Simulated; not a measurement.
Adsorption energy and surface dipole of F on the 1x1 (0001) surface of Ti3Al (cut with top plane Al + 3 Ti), one in a 1x1 cell, started at the site 'bridge Ti-Ti (span 3.0 Å)', worked from the runs' numbers; total energies count from the potentials' own zero.

Host crystal: Ti3Al, a metal or without a clear band gap (PBE).

These are r2SCAN, at the PBE geometry (plane waves to 500 eV, PAW) values and carry that method's errors.

Slab: 17 atoms, 7.1 Å thick at the start under the adsorbate (thin: gaps and levels are the slab's own); k 6x6x1, smearing 0.1 eV, dipole-corrected; single point; on the structure that PBE left under its start's symmetry; no spin, no spin-orbit, no U, no dispersion correction. At the end it is bonded to 3 Ti. In PBE it is, or lies within 0.03 eV of, the lowest of the starts that converged; the order may differ at this level.

```csv
quantity,value
slab with the adsorbate,-33024.183 eV
"clean slab, same cell and mesh",-32211.325 eV
"reference, ½ F2(g)",-806.853 eV
area of the cell,28.69 Å²
change of the step from the bottom to the top vacuum level,-0.210 eV
```

Q: What is the adsorption energy against this reference?

A: E(slab + adsorbate) − E(slab) − E(reference) = -6.01 eV, so in this state the adsorbate is more stable than in the reference, at a coverage of 3.49 a nm².

Q: What dipole does adsorption add to the slab along the outward normal (Helmholtz relation, ε₀ = 0.005526 e/(V·Å))?

A: p = −ε₀·A·ΔV = 0.033 e·Å = 0.16 D; its positive end points to the vacuum, which lowers the vacuum level.
